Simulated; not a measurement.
A structure of Y-slab on hBN (a run towards one local minimum of the spacing) (the planes next to the gap being B/N below and Y above; layers strained to one cell) off equilibrium:

```
CELL_PARAMETERS angstrom
      7.52646     0.00000     0.00000
     -3.76323     6.51810     0.00000
      0.00000     0.00000    29.53000
ATOMIC_POSITIONS crystal
  B  0.11111 0.22222 0.32171
  B  0.11111 0.55556 0.32171
  B  0.11111 0.88889 0.32171
  B  0.44444 0.22222 0.32171
  B  0.44444 0.55556 0.32171
  B  0.44444 0.88889 0.32171
  B  0.77778 0.22222 0.32171
  B  0.77778 0.55556 0.32171
  B  0.77778 0.88889 0.32171
  N  0.22222 0.11111 0.32171
  N  0.22222 0.44444 0.32171
  N  0.22222 0.77778 0.32171
  N  0.55556 0.11111 0.32171
  N  0.55556 0.44444 0.32171
  N  0.55556 0.77778 0.32171
  N  0.88889 0.11111 0.32171
  N  0.88889 0.44444 0.32171
  N  0.88889 0.77778 0.32171
  Y  0.16667 0.33333 0.39282
  Y  0.16667 0.83333 0.39282
  Y  0.66667 0.33333 0.39282
  Y  0.66667 0.83333 0.39282
  Y  0.33333 0.16667 0.48798
  Y  0.33333 0.66667 0.48798
  Y  0.83333 0.16667 0.48798
  Y  0.83333 0.66667 0.48798
  Y  0.16667 0.33333 0.58314
  Y  0.16667 0.83333 0.58314
  Y  0.66667 0.33333 0.58314
  Y  0.66667 0.83333 0.58314
  Y  0.33333 0.16667 0.67829
  Y  0.33333 0.66667 0.67829
  Y  0.83333 0.16667 0.67829
  Y  0.83333 0.66667 0.67829
```

All values below come from PBE+D3(BJ) (plane waves to 420 eV, PAW). Spin–orbit coupling is left out. Its k-point mesh 5×5×1, Fermi–Dirac width 0.05 eV. A dipole correction is on.

### Question
What forces act on the atoms (eV/Å, in the order given)?

### Answer
```
atom      Fx      Fy      Fz
----  ------  ------  ------
B1     0.000  -1.161  -2.805
B2     0.151   0.087   0.876
B3    -1.006   0.581  -2.805
B4    -0.529  -0.305  -0.304
B5    -0.151   0.087   0.876
B6     0.000  -0.175   0.876
B7     0.529  -0.305  -0.304
B8     0.000   0.611  -0.304
B9     1.006   0.581  -2.805
N10   -0.116  -0.067   0.072
N11    0.000   0.359  -2.364
N12    0.311  -0.179  -2.364
N13    0.000   0.747  -0.667
N14    0.647  -0.373  -0.667
N15   -0.311  -0.179  -2.364
N16    0.116  -0.067   0.072
N17   -0.647  -0.373  -0.667
N18    0.000   0.134   0.072
Y19    0.000  -0.304   4.576
Y20   -0.263   0.152   4.576
Y21    0.000   0.000   2.034
Y22    0.263   0.152   4.576
Y23   -0.049  -0.028   0.112
Y24    0.000   0.000  -0.175
Y25    0.049  -0.028   0.112
Y26    0.000   0.056   0.112
Y27    0.000   0.013   0.182
Y28    0.011  -0.006   0.182
Y29    0.000   0.000   0.168
Y30   -0.011  -0.006   0.182
Y31   -0.005  -0.003  -0.275
Y32    0.000   0.000  -0.236
Y33    0.005  -0.003  -0.275
Y34    0.000   0.006  -0.275
```
